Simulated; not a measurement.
Consider AlP in the zinc blende structure (space group F-43m, No. 216; a = 5.5073 Å). Axes: x, y, z lie along the cube axes.

Method: PBE (PAW; 420 eV plane waves; no SOC), earlier PAW set.

A first run, uniaxial strain ε_yy = −0.66 %, gives secant values C11 ≈ 130 GPa and C12 ≈ 63 GPa from its stress. A second run applies uniaxial stress, 2 GPa tension along z.

Problem. What does linear elasticity predict for Young's modulus in the second run, and what does the run give?

Solution. Linear elasticity: (C11 − C12)(C11 + 2 C12)/(C11 + C12) = 89 GPa. The run gives 90 GPa; any difference comes from nonlinear terms at these strains and numerical noise.

Beyond what the load breaks, stability against distortions was not tested.
